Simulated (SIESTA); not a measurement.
## Several settings converged on InTe (Fm-3m, 2 atoms in the cell)

```xyz
2
Lattice="0.0000 3.1042 3.1042 3.1042 0.0000 3.1042 3.1042 3.1042 0.0000" Properties=species:S:1:pos:R:3 pbc="T T T"
In     0.0000     0.0000     0.0000
Te     3.1042     3.1042     3.1042
```

Base method: LDA PW92, numerical atomic orbitals DZP, PseudoDojo LDA standard norm-conserving potentials (rewritten from UPF to PSML) (SIESTA).

Base settings: XC.functional = LDA; XC.authors = PW92; potentials = PseudoDojo LDA standard; PAO.BasisSize = DZP; PAO.EnergyShift = 0.005 Ry; MeshCutoff = 350 Ry; kgrid.MonkhorstPack = 6 6 6; OccupationFunction = FD; ElectronicTemperature = 100 meV; MaxSCFIterations = 150.

Core times come from one kind of shared machine, to one figure; runs under 30 s give none.

**The k-point mesh at a smearing width of 0.05 eV**

In this ladder: ElectronicTemperature = 50 meV.

The second cell is the first with its lattice scaled by 0.98.

Only quantities that move along the ladder and can be compared are tabulated.

| kgrid.MonkhorstPack | free energy less the last step's (meV/atom) | energy of the compressed cell less the first (meV/atom) | pressure (GPa) | core time / last (rough) |
|---|---|---|---|---|
| 3 3 3 | 48.45 | 1.14 | -1.43 | – |
| 4 4 4 | -28.84 | -4.51 | -1.80 | 0.2 |
| 5 5 5 | 36.42 | -1.08 | -1.42 | 0.2 |
| 6 6 6 | 25.86 | -0.26 | -1.37 | 0.3 |
| 7 7 7 | 20.21 | 1.68 | -1.27 | 0.2 |
| 10 10 10 | -3.72 | -1.45 | -1.53 | 0.4 |
| 15 15 15 | 2.17 | -0.58 | -1.46 | 0.5 |
| 18 18 18 | 0.00 | -0.51 | -1.45 | 1 |

Coarsest kgrid.MonkhorstPack that holds the pressure within 0.05 GPa of the last step, with all finer ones: 15 15 15; the step before is off by 0.07 GPa.

Coarsest kgrid.MonkhorstPack that holds the free energy within 5 meV/atom of the last step, with all finer ones: 10 10 10, at about 0.4 of the last step's time; the step before is off by 20 meV/atom.

Coarsest kgrid.MonkhorstPack that holds the energy of the compressed cell less the first within 0.2 meV/atom of the last step, with all finer ones: 15 15 15; the step before is off by 0.95 meV/atom.

**The width of Gaussian smearing**

In this ladder: kgrid.MonkhorstPack = 10 10 10; OccupationFunction = MP; OccupationMPOrder = 0.

Narrow widths need finer meshes than wide ones, so the last steps can hold mesh noise.

Only quantities that move along the ladder and can be compared are tabulated; pressure and forces are left out, as mesh noise rules them at narrow widths.

| ElectronicTemperature | free energy less the last step's (meV/atom) |
|---|---|
| 1000 meV | -98.81 |
| 500 meV | -23.65 |
| 300 meV | -7.39 |
| 200 meV | -2.85 |
| 100 meV | -0.65 |
| 50 meV | 0.00 |

Widest ElectronicTemperature that holds the free energy within 2 meV/atom of the last step, with all finer ones: 100 meV; the step before is off by 2.9 meV/atom.

On the base run: the starting cell comes from a database of computed structures (which also holds hypothetical and non-ambient phases and stackings), without a prior relaxation at this level. Its lattice was rescaled by up to half a per cent. Values carry the incompleteness of an atom-centred basis.

Left out of this page: 2 runs of the series outside the window shown, repeating another row's setting, or not comparable.
